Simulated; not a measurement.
Subject: the energy of one form of MgSe over another. The value is E(A) − E(B), in meV per atom.

A: MgSe (rock salt, Fm-3m), 2 atoms in the cell, k-point mesh 10×10×10 on the run's own vectors.
```
CELL_PARAMETERS angstrom
      0.00000     2.75426     2.75426
      2.75426     0.00000     2.75426
      2.75426     2.75426     0.00000
ATOMIC_POSITIONS crystal
  Mg 0.00000 0.00000 0.00000
  Se 0.50000 0.50000 0.50000
```

B: MgSe (wurtzite, P6₃mc), 4 atoms in the cell; this is a cell whose start was taken from, or built on, an entry of a structure database, and that this text hasn't matched to a measured one, k-point mesh 12×12×6 on the run's own vectors.
```
CELL_PARAMETERS angstrom
      4.25532     0.00000     0.00000
     -2.12766     3.68521     0.00000
      0.00000     0.00000     6.86567
ATOMIC_POSITIONS crystal
  Mg 0.66667 0.33333 0.49812
  Mg 0.33333 0.66667 0.99812
  Se 0.66667 0.33333 0.87688
  Se 0.33333 0.66667 0.37688
```

Computed with an electronic-structure code (plane waves, PAW), its PAW set soft_1, cutoff 420 eV, 500 eV for r2SCAN. The structures are at rest with PBE; other levels are single points on them. HSE06 runs on coarser k-point meshes, mended by the PBE difference between the two meshes. Neutral cells; Fermi-Dirac smearing of at most 0.05 eV in the solids, energies taken to zero width. The lattices are those relaxed with PBE, so at other levels the solids can be strained, which adds to the spread. A dispersion term (D3(BJ), or D4 for r2SCAN) was computed beside these levels and is taken off wherever the name lacks it. Space groups of crystals are read within 0.01 Å. Nuclei at rest; no vibrational terms.

Q: What value does r2SCAN give?

A: 11 meV/atom for A less B, so MgSe (wurtzite, P6₃mc) (B) lies lower.

Q: List the value at the remaining levels and say how far they part.

A: 
```json
[
 {"Functional": "HSE06", "value (meV/atom)": "16", "less r2SCAN": "5"}
]
```

The levels shown span 5 meV/atom, from r2SCAN (11) to HSE06 (16).

The program is an electronic-structure code.
